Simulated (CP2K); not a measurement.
# A short convergence ladder for InN (F-43m, 2 atoms in the cell)

```
InN
1.0
    3.50379     0.00000     0.00000
    1.75189     3.03437     0.00000
    1.75189     1.01146     2.86083
In N
1 1
Direct
  0.00000   0.00000   0.00000
  0.25000   0.25000   0.25000
```

Base method: LDA (Pade form), GPW, DZVP-MOLOPT-SR-GTH basis, GTH-PADE potentials (GTH_POTENTIALS) in CP2K.

Base settings: CUTOFF = 500 Ry; REL_CUTOFF = 50 Ry; SMEAR/METHOD = FERMI_DIRAC; ELECTRONIC_TEMPERATURE = 232.09 K; KPOINTS/SCHEME = MONKHORST-PACK 4 4 4; GAMMA_CENTERED = T; XC_FUNCTIONAL = PADE; In/BASIS_SET = DZVP-MOLOPT-SR-GTH-q13; In/POTENTIAL = GTH-PADE-q13; N/BASIS_SET = DZVP-MOLOPT-SR-GTH-q5.

**Zone-centre phonons against the cutoff**

In this ladder: EPS_SCF = 1e-08; EXTRAPOLATION = USE_GUESS; DX = 0.01 bohr.

The mesh stays at the base's, so the ladder's end is converged at best in this setting alone.

Frequencies are those of the unrelaxed cell, without the LO-TO term of polar crystals.

Only quantities that move along the ladder and can be compared are tabulated.

| CUTOFF | highest zone-centre frequency (cm⁻¹) |
|---|---|
| 250 Ry | 497.4 |
| 350 Ry | 486.7 |
| 500 Ry | 476.0 |
| 750 Ry | 470.1 |

Coarsest CUTOFF that holds the highest zone-centre frequency within 10 cm⁻¹: not settled: the last two steps still differ by 5.9 cm⁻¹, over half the tolerance, so the ladder does not show it.

On the base run: the starting cell has typed, rounded lattice constants, without a prior relaxation at this level. Its lattice was rescaled by up to half a per cent. Values carry the incompleteness of an atom-centred basis. The run gives no clean gap (levels at the Fermi energy touch, overlap or are partly filled at this smearing), which alone does not show that the compound is a metal. Without a gap this mesh is coarse (it stands for a supercell whose shortest vector is 14 Å).
